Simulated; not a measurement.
Hf on the Si site (Hf_Si) in beta Si3N4 (start: the Si(1,4-fold) site; 84-site cell, 2×2×2 shifted sampling). Method: PBE, PAW (plane waves to 420 eV). Total energies of the localised charge states, counted from that of charge 0, and their image corrections (point charge with alignment); the host's valence-band maximum lies at 8.028 eV on the cells' energy zero and its gap is 4.25 eV.

```tsv
charge	moment (μB)	E − E(first) (eV)	correction (eV)
0	not spin-polarised	0.000	0.000
−1	1.0	12.029	-0.136
```

**Question.** Derive the transition levels above the valence-band maximum and say which of them are thermodynamic.

**Answer.** A level is the Fermi energy at which two charges have equal formation energy: ε(q/q′) = [E(q′) + corr(q′) − E(q) − corr(q)] / (q − q′) − E_VBM.
ε(0/−1) = [(12.029 + -0.136) − (0.000 + 0.000)] / 1 − 8.028 = 3.86 eV
Thermodynamic levels at least 0.1 eV inside the gap: (0/−1) at 3.86 eV. They hold to tenths of an eV in this cell. Only the charges listed were compared. At charge +1 the carrier sat in host band states, shallow at most. Flagged in the runs: a doubtful potential alignment, a host whose relaxation on this sampling wasn't shown to rest, a strain field that reaches the edge of the cell.
